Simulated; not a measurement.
The reference is Zr in the hcp (Mg type) structure (space group P6_3/mmc, No. 194; a = 3.246 Å, c = 5.151 Å).

The other end (x = 1) is Hf in the hcp (Mg type) structure (space group P6_3/mmc, No. 194): 22.35 Å³/atom, gap zero.

Method: r2SCAN (PAW, no spin-orbit coupling), earlier PAW set.

For the base:

```
Property                        Result
-----------------------------  -------
Shortest interatomic distance  3.185 Å
Band gap                          zero
```

One thing is altered: Hf replaces 62.5 % of the Zr, ordered in a cell of 8 atoms (starting symmetry Pm) and fully relaxed.

Tabulated Pauling electronegativity and covalent radius: Zr 1.33, 1.75 Å; Hf 1.30, 1.75 Å.

Starting cell:

```yaml
crystal:
  lattice:
    - [-3.21247, 0.00000, 0.00000]
    - [0.00000, -5.56416, 5.09809]
    - [0.00000, 5.56416, 5.09809]
  atoms:
    - { symbol: Hf, position: [0.00000, 0.20833, 0.54167] }
    - { symbol: Hf, position: [0.50000, 0.95833, 0.79167] }
    - { symbol: Zr, position: [0.00000, 0.70833, 0.04167] }
    - { symbol: Zr, position: [0.50000, 0.45833, 0.29167] }
    - { symbol: Zr, position: [0.50000, 0.04167, 0.20833] }
    - { symbol: Hf, position: [0.00000, 0.79167, 0.45833] }
    - { symbol: Hf, position: [0.50000, 0.54167, 0.70833] }
    - { symbol: Hf, position: [0.00000, 0.29167, 0.95833] }
```

**Question.** What happens to the shortest interatomic distance?

**Answer.** The shortest interatomic distance drops by 0.086 Å, from 3.185 Å to 3.099 Å.

Each cell is one ordered arrangement of few atoms, which overstates ordering effects compared with a random alloy. Whether these cells are dynamically stable was not tested. The final runs are not spin-polarised.
